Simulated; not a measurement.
Start of a relaxation of PtSe2 on SnS2 (SnS2 octahedral (1T); PtSe2 octahedral (1T); facing atoms over hollows or bridges; layers strained to one cell):

```xyz
6
Lattice="3.6643 0.0000 0.0000 -1.8321 3.1734 0.0000 0.0000 0.0000 26.6800" Properties=species:S:1:pos:R:3 pbc="T T T"
S      1.8321     1.0578     9.0000
Sn     0.0000     0.0000    10.4800
S      0.0000     2.1156    11.9600
Se     0.0000     0.0000    15.0600
Pt     1.8321     1.0578    16.3700
Se     0.0000     2.1156    17.6800
```

Calculation: PBE (plane waves to 420 eV, PAW). No spin–orbit coupling. Its k-point mesh 9×9×1, Fermi–Dirac width 0.01 eV. A dipole correction is on.

Without a dispersion term the force test is met over a range of spacings. Held fixed: the whole cell; free forces relaxed under 0.012 eV/Å.

### Question
What does it relax into, and how much energy is released?

### Answer
The energy falls by 0.066 eV, and the end has space group P3m1, which the start had and the run cannot lower; the largest move of an atom within the cell is 0.626 Å (Se6).

```xyz
6
Lattice="3.6643 0.0000 0.0000 -1.8321 3.1734 0.0000 0.0000 0.0000 26.6800" Properties=species:S:1:pos:R:3 pbc="T T T"
S      1.8321     1.0578     8.4085
Sn     0.0000     0.0000     9.8995
S      0.0000     2.1156    11.3909
Se     0.0000     0.0000    15.5948
Pt     1.8321     1.0578    16.9503
Se     0.0000     2.1156    18.3060
```
